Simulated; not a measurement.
**By hand: energy of one form of MgTe over another**

Consider the energy of one form of MgTe over another. The value is E(A) − E(B), in meV per atom.

A: MgTe (wurtzite, P6₃mc), 4 atoms in the cell. Conventional cell: a = b = 4.6095 Å, c = 7.4982 Å, α = β = 90.00°, γ = 120.00°.

B: MgTe (zinc blende, F-43m), 2 atoms in the cell. Conventional cell: a = 6.509 Å, b = 6.509 Å, c = 6.509 Å, α = 90.00°, β = 90.00°, γ = 90.00°.

The program with PAW potentials; structures come from PBE relaxations, nuclei static, no net charge. The program runs with its PAW set soft_1. Other levels take these structures. The lattices are those relaxed with PBE, so at other levels the solids can be strained, which adds to the spread. A dispersion term (D3(BJ), or D4 for r2SCAN) was computed beside these levels and is taken off wherever the name lacks it. Spin-orbit coupling is left out.

Total energies of the cells in eV, at zero smearing width. They compare only within one column; the weights balance every element.

```tsv
cell	atoms	weight	PBE	RPBE
A: MgTe (wurtzite)	4	+1	-17811.24138	-17834.73241
B: MgTe (zinc blende)	2	−2	-8905.61856	-8917.36377
```

PBE: (-17811.24138) − 2 × (-8905.61856) = -0.004 eV; dividing by 4 atoms gives -1 meV/atom.

RPBE: (-17834.73241) − 2 × (-8917.36377) = -0.005 eV; dividing by 4 atoms gives -1 meV/atom.
